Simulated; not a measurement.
Start from SnS in the GeS type structure (space group Pnma, No. 62; a = 11.184 Å, b = 3.957 Å, c = 4.443 Å; layered, stacked along the Cartesian x axis).

It is then changed as follows: cell and atoms relaxed at a pressure of 0.9 GPa.

The values are results of Kohn–Sham DFT with the r2SCAN+rVV10 functional, run with PAW and 500 eV plane waves, spin-orbit coupling left out, earlier PAW set, not measurements.

Base, band edges from the VBM (valence, conduction): R -1.71, 2.84; S -1.31, 1.85; T -1.51, 3.00; Y -1.13, 1.51; U -0.02, 1.72; X -0.69, 2.75; Z -0.03, 1.74; Γ -0.49, 1.23 eV.

**Question.** Give the band edges at the high-symmetry points of the new zone, measured from its valence-band maximum.

**Answer.** 
| point | valence edge (eV) | conduction edge (eV) |
|---|---|---|
| Γ | -0.63 | 1.06 |
| X | -0.81 | 2.71 |
| S | -1.37 | 1.79 |
| Y | -1.23 | 1.37 |
| Z | -0.07 | 1.63 |
| U | -0.04 | 1.58 |
| R | -1.86 | 2.73 |
| T | -1.68 | 2.91 |

The gap is 0.92 eV, indirect, Γ–Z (83 % along) → Y–Γ (33 % along).

Load acts through the strain it causes; cell and atoms are relaxed under it. Stability against distortions was not tested.
